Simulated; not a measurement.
**Effect of biaxial strain −2.03 %, plane normal [111], relaxed out of plane on hypothetical fluorite HfSi2**

Start from HfSi2 in the fluorite structure (space group Fm-3m, No. 225; a = 6.1823 Å; a hypothetical phase, not in the database extracts checked; relaxed with 0.1 eV smearing). Axes: x, y, z lie along the cube axes.

Modification: compressive biaxial strain of 2.03 % in the plane normal to [111], as in epitaxy on a mismatched substrate; the out-of-plane cell vector and the atoms relax.

Computed with PBEsol, PAW, 420 eV (no spin-orbit coupling). k-mesh 16×16×16 (Γ-centred); smearing 0.1 eV (Fermi–Dirac).

The energy decreases by 90 meV/atom and the band gap remains zero. The out-of-plane strain amounts to +18.27 % and the ratio −ε⊥/ε∥ is 9.00. The mean in-plane stress (compression positive) amounts to -19.7 GPa.

Final structure (turned so that z lies along the plane normal):

```
CELL_PARAMETERS angstrom
      4.28284     0.00000     0.00000
      2.14142     3.70905     0.00000
      2.14142    -1.23635     4.22145
ATOMIC_POSITIONS crystal
  Hf 0.00000 0.00000 0.00000
  Si 0.57540 0.21230 0.63690
  Si 0.42460 0.78770 0.36310
```

Stability against distortions was not tested. All final runs are without spin polarisation. Under biaxial strain −2.03 %, plane normal [111], relaxed out of plane the cell ends below the base's energy or with stress of the wrong sign: the atoms slid into a distortion or the cell is elastically unstable, so the base is at best metastable at this level, and the strain ratio above is not an elastic response of the fluorite structure.
